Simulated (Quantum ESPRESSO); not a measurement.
# A self-consistent single point of Sb₃O₇ (Imma, 20 atoms in the cell) with Quantum ESPRESSO

Method of the run: LDA (PZ), GBRV 1.5 ultrasoft (LDA) pseudopotentials (plane waves; Quantum ESPRESSO).

The input file:

```fortran
&control
  calculation = 'scf',
  outdir = './out',
  pseudo_dir = './',
  tprnfor = .true.,
  tstress = .true.,
/
&system
  ibrav = 0,
  nat = 20,
  ntyp = 2,
  ecutwfc = 40,
  ecutrho = 200,
  occupations = 'smearing',
  smearing = 'gauss',
  degauss = 0.00147,
/
&electrons
  conv_thr = 1.0d-10,
  mixing_beta = 0.7,
/
ATOMIC_SPECIES
Sb   121.7600  sb_lda_v1.4.uspp.F.UPF
O     15.9990  o_lda_v1.2.uspp.F.UPF
ATOMIC_POSITIONS crystal
Sb    0.0000000000    0.5000000000    0.5000000000
Sb    0.5000000000    0.5000000000    0.0000000000
Sb    0.5000000000    0.5000000000    0.5000000000
Sb    0.5000000000    0.0000000000    0.0000000000
Sb    0.5000000000    0.0000000000    0.5000000000
Sb    0.0000000000    0.0000000000    0.0000000000
O     0.5624600000    0.3353000000    0.6627400000
O     0.4375400000    0.6647000000    0.3372600000
O     0.1725600000    0.8997200000    0.8372600000
O     0.8274400000    0.1002800000    0.1627400000
O     0.4375400000    0.1002800000    0.7728400000
O     0.5624600000    0.8997200000    0.2271600000
O     0.8274400000    0.6647000000    0.7271600000
O     0.1725600000    0.3353000000    0.2728400000
O     0.8180100000    0.0680100000    0.7500000000
O     0.1819900000    0.9319900000    0.2500000000
O     0.1749800000    0.4249800000    0.7500000000
O     0.8250200000    0.5750200000    0.2500000000
O     0.4344300000    0.6844300000    0.7500000000
O     0.5655700000    0.3155700000    0.2500000000
K_POINTS automatic
4 4 4  0 0 0
CELL_PARAMETERS angstrom
  -3.6388450000     3.6558000000     5.2956100000
   3.6388450000    -3.6558000000     5.2956100000
   3.6388450000     3.6558000000    -5.2956100000
```

Log, with long lists cut:

```
     Message from routine setup:
     using ibrav=0 with symmetry is DISCOURAGED, use correct ibrav instead
     G-vector sticks info
     --------------------
     sticks:   dense  smooth     PW     G-vecs:    dense   smooth      PW
     Sum        3107    2495    771                90881    64961   11259

     bravais-lattice index     =            0
     lattice parameter (alat)  =      13.9699  a.u.
     unit-cell volume          =    1901.5974 (a.u.)^3
     number of atoms/cell      =           20
     number of atomic types    =            2
     number of electrons       =       174.00
     number of Kohn-Sham states=          104
     kinetic-energy cutoff     =      40.0000  Ry
     charge density cutoff     =     200.0000  Ry
     scf convergence threshold =      1.0E-10
     mixing beta               =       0.7000
     number of iterations used =            8  plain     mixing
     Exchange-correlation= SLA  PZ   NOGX NOGC
                           (   1   1   0   0   0   0   0)

     crystal axes: (cart. coord. in units of alat)
               a(1) = (  -0.492232   0.494526   0.716346 )
               a(2) = (   0.492232  -0.494526   0.716346 )
               a(3) = (   0.492232   0.494526  -0.716346 )

     reciprocal axes: (cart. coord. in units 2 pi/alat)
               b(1) = (  0.000000  1.011069  0.697987 )
               b(2) = (  1.015780  0.000000  0.697987 )
               b(3) = (  1.015780  1.011069  0.000000 )

     ./sb_lda_v1.4.uspp.F.UPF
     Pseudo is Ultrasoft + core correction, Zval = 15.0
     Using radial grid of  891 points,  6 beta functions with:
     Q(r) pseudized with  8 coefficients,  rinner =    1.350   1.350   1.350
                                                       1.350   1.350

     ./o_lda_v1.2.uspp.F.UPF
     Pseudo is Ultrasoft + core correction, Zval =  6.0
     Using radial grid of  737 points,  5 beta functions with:
   [... lines left out ...]
        13        O      tau(  13) = (   0.2778258   0.4400787   0.5479902  )
        14        O      tau(  14) = (   0.2144066   0.0544473   0.1683556  )
        15        O      tau(  15) = (   0.0000000   0.7417890   0.0974373  )
        16        O      tau(  16) = (   0.4922325  -0.2472630   0.6189084  )
        17        O      tau(  17) = (   0.4922325   0.2472630  -0.1074805  )
        18        O      tau(  18) = (   0.0000000   0.2472630   0.8238263  )
        19        O      tau(  19) = (   0.4922325   0.2472630   0.2642313  )
        20        O      tau(  20) = (  -0.0000000   0.2472630   0.4521145  )

     number of k points=    18  Gaussian smearing, width (Ry)=  0.0015
                       cart. coord. in units 2pi/alat
        k(    1) = (   0.0000000   0.0000000   0.0000000), wk =   0.0312500
        k(    2) = (   0.2539451   0.2527673   0.0000000), wk =   0.1250000
        k(    3) = (  -0.5078901  -0.5055346   0.0000000), wk =   0.0625000
   [... 15 lines left out ...]

     Dense  grid:    90881 G-vectors     FFT dimensions: (  64,  64,  64)

     Smooth grid:    64961 G-vectors     FFT dimensions: (  60,  60,  60)

     Initial potential from superposition of free atoms

     starting charge     167.9999, renormalised to     174.0000
     Self-consistent Calculation

     iteration #  1     ecut=    40.00 Ry     beta= 0.70
     Davidson diagonalization with overlap
     ethr =  1.00E-02,  avg # of iterations =  4.7

     total energy              =   -1556.42994161 Ry
     estimated scf accuracy    <       5.85346119 Ry

     iteration #  2     ecut=    40.00 Ry     beta= 0.70
     Davidson diagonalization with overlap
     ethr =  3.36E-03,  avg # of iterations =  2.4

     total energy              =   -1557.74061259 Ry
     estimated scf accuracy    <       6.10864408 Ry

     iteration #  3     ecut=    40.00 Ry     beta= 0.70
     Davidson diagonalization with overlap
     ethr =  3.36E-03,  avg # of iterations =  2.0

     total energy              =   -1558.98825632 Ry
     estimated scf accuracy    <       0.32829268 Ry

   [... 9 blocks of this kind left out ...]

     iteration # 13     ecut=    40.00 Ry     beta= 0.70
     Davidson diagonalization with overlap
     ethr =  1.86E-12,  avg # of iterations =  2.0

     total energy              =   -1559.08883673 Ry
     estimated scf accuracy    <          1.1E-10 Ry

     iteration # 14     ecut=    40.00 Ry     beta= 0.70
     Davidson diagonalization with overlap
     ethr =  1.00E-13,  avg # of iterations =  2.0
     End of self-consistent calculation

          k = 0.0000 0.0000 0.0000 (  8065 PWs)   bands (ev):

   -22.6218 -22.4714 -22.4259 -22.4170 -22.2931 -22.2826 -22.2751 -22.2666
   -22.2040 -22.2039 -22.1906 -22.1454 -22.1363 -22.1285 -22.1173 -22.1081
   -22.0925 -22.0875 -22.0678 -22.0350 -22.0248 -22.0072 -21.9818 -21.9771
   -21.9682 -21.9568 -21.9155 -21.8939 -21.8585 -21.8456 -13.0596 -11.9042
   -10.9566 -10.9218 -10.8841 -10.8278 -10.7670 -10.5341 -10.5216 -10.3280
   -10.2888 -10.0471  -9.3143  -9.0689  -3.2930  -2.7231  -2.0092  -1.8282
    -0.7715  -0.6877   0.2852   0.6473   0.8360   0.9981   1.0136   1.4643
     1.7389   2.5057   2.8389   2.8463   3.0228   3.2090   3.2990   3.4354
     3.7689   3.8801   4.0546   4.1907   4.3047   4.3415   4.3609   4.6040
     4.7193   4.9832   5.2017   5.2951   5.3765   5.3796   5.3970   5.5421
     5.5624   5.6686   5.7803   5.8384   5.9968   6.2455   6.3550   8.2949
     8.6081  10.4799  10.5438  11.1174  11.5171  11.6399  11.6468  12.2050
    12.4902  13.4286  13.4682  13.7851  13.9797  14.4771  14.5511  14.9463

          k = 0.2539 0.2528 0.0000 (  8117 PWs)   bands (ev):

   -22.5994 -22.4926 -22.4218 -22.4156 -22.2900 -22.2800 -22.2773 -22.2686
   -22.2033 -22.2033 -22.1780 -22.1394 -22.1288 -22.1247 -22.1167 -22.1042
   -22.0982 -22.0941 -22.0756 -22.0414 -22.0324 -22.0134 -21.9829 -21.9808
   -21.9664 -21.9584 -21.9130 -21.8980 -21.8568 -21.8477 -12.9149 -12.1080
   -11.3460 -11.2466 -10.8085 -10.8039 -10.6570 -10.3432 -10.2812 -10.1936
   -10.1301  -9.7854  -9.4671  -9.2497  -3.1721  -2.6937  -2.5708  -1.8936
    -1.2815  -0.0034   0.4621   0.5828   0.9405   1.0048   1.2692   1.6999
     2.0267   2.0627   2.6543   2.7832   2.8219   3.0415   3.2735   3.6182
     3.7091   3.8560   3.8627   3.9669   4.3845   4.5087   4.6879   4.7416
     4.8047   4.9310   5.0608   5.1664   5.2141   5.2599   5.3757   5.3991
     5.6772   5.7161   5.8784   5.8935   6.1248   6.3501   6.7168   8.1463
     8.7022  10.5123  10.5498  10.9240  10.9618  11.2401  11.9959  12.0186
    12.7232  13.5649  13.6826  14.0159  14.4925  14.7396  14.7502  14.9434

   [... lines left out ...]
     the Fermi energy is     7.3575 ev
!    total energy              =   -1559.08883673 Ry
   [... lines left out ...]
     atom    8 type  2   force =     0.00202927    0.00653323    0.00367655
     atom    9 type  2   force =     0.00202927    0.00653323   -0.00367655
     atom   10 type  2   force =    -0.00202927   -0.00653323    0.00367655
     atom   11 type  2   force =    -0.00202927    0.00653323    0.00367655
     atom   12 type  2   force =     0.00202927   -0.00653323   -0.00367655
     atom   13 type  2   force =     0.00202927   -0.00653323    0.00367655
     atom   14 type  2   force =    -0.00202927    0.00653323   -0.00367655
     atom   15 type  2   force =     0.00000000    0.00000000   -0.01423655
     atom   16 type  2   force =    -0.00000000   -0.00000000    0.01423655
     atom   17 type  2   force =     0.00000000    0.00000000    0.01458742
     atom   18 type  2   force =     0.00000000    0.00000000   -0.01458742
     atom   19 type  2   force =     0.00000000    0.00000000    0.00343833
     atom   20 type  2   force =     0.00000000    0.00000000   -0.00343833

     Total force =     0.036567     Total SCF correction =     0.000005

          total   stress  (Ry/bohr**3)                   (kbar)     P=      -70.41
  -0.00049220   0.00000000  -0.00000000          -72.41        0.00       -0.00
  -0.00000000  -0.00051103  -0.00000000           -0.00      -75.17       -0.00
   0.00000000   0.00000000  -0.00043277            0.00        0.00      -63.66

   JOB DONE.
```

The run converged in 14 iterations.

The starting cell comes from a database of computed structures (which also holds hypothetical and non-ambient phases and stackings), without a prior relaxation at this level. With a pressure of about -7 GPa the cell is away from its equilibrium volume at this level. At the two k-points whose levels are printed above, no level lies close to the Fermi energy. The levels at the other k-points are left out, so this excerpt alone does not show whether the compound has a gap or is a metal.

Cost on one core of a shared machine: roughly 10 min.
